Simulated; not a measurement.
System: cubic perovskite RbCaF₃ (cubic form, which distorts at low temperature). Method: RPBE (PAW).

Numerical settings: plane-wave cutoff 520 eV, 8×8×8 k mesh, Fermi–Dirac smearing 0.01 eV, scalar-relativistic PAW data made under PBE.

Computed at the level's own relaxed cell.

Question: Give the computed smallest direct gap on the k points sampled, lattice constant a, pressure derivative B′ of the bulk modulus, band gap and volume per atom.

Answer: 
- smallest direct gap on the k points sampled = 6.58 eV
- lattice constant a = 4.610 Å
- pressure derivative B′ of the bulk modulus = 4.5
- band gap = 6.41 eV
- volume per atom = 19.60 Å³/atom

Note: the cell is over a tenth larger than the published one: the level's own overestimate first of all, though another phase or state, or a fault of the published cell, is possible; the relaxation could not lower the start's symmetry, so the cell can be a saddle point above a distorted one.

Spin–orbit coupling is not included.

Computed values are for the static lattice.

It cost roughly 90 core-seconds of CPU time.

The program is an electronic-structure code.
